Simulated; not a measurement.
Start of a relaxation of Pb-slab on HfS2 (a run towards one local minimum of the spacing) (HfS2 octahedral (1T); facing atoms over hollows or bridges; layers strained to one cell):

```yaml
crystal:
  lattice:
    - [3.61773, 0.00000, 0.00000]
    - [-1.80887, 3.13305, 0.00000]
    - [0.00000, 0.00000, 32.39100]
  atoms:
    - { symbol: S, position: [0.66667, 0.33333, 0.27785] }
    - { symbol: Hf, position: [0.00000, 0.00000, 0.32262] }
    - { symbol: S, position: [0.33333, 0.66667, 0.36739] }
    - { symbol: Pb, position: [0.66667, 0.33333, 0.45692] }
    - { symbol: Pb, position: [0.33333, 0.66667, 0.54533] }
    - { symbol: Pb, position: [0.00000, 0.00000, 0.63373] }
    - { symbol: Pb, position: [0.66667, 0.33333, 0.72214] }
```

Computed with PBE+D3(BJ) (plane waves to 420 eV, PAW). No spin–orbit coupling. Its k-point mesh 15×15×1, Fermi–Dirac width 0.05 eV. A dipole correction is on.

Held fixed: the whole cell; x and y of atoms 6, 7 are held; free forces relaxed under 0.012 eV/Å.

Problem. What does it relax into, and how much energy is released?

Solution. The energy falls by 0.024 eV, and the end has space group P3m1, which the start had and the run cannot lower; the largest move of an atom within the cell is 0.103 Å (Pb4).

```yaml
crystal:
  lattice:
    - [3.61773, 0.00000, 0.00000]
    - [-1.80887, 3.13305, 0.00000]
    - [0.00000, 0.00000, 32.39100]
  atoms:
    - { symbol: S, position: [0.66667, 0.33333, 0.27836] }
    - { symbol: Hf, position: [0.00000, 0.00000, 0.32283] }
    - { symbol: S, position: [0.33333, 0.66667, 0.36896] }
    - { symbol: Pb, position: [0.66667, 0.33333, 0.46010] }
    - { symbol: Pb, position: [0.33333, 0.66667, 0.54461] }
    - { symbol: Pb, position: [0.00000, 0.00000, 0.63165] }
    - { symbol: Pb, position: [0.66667, 0.33333, 0.71947] }
```
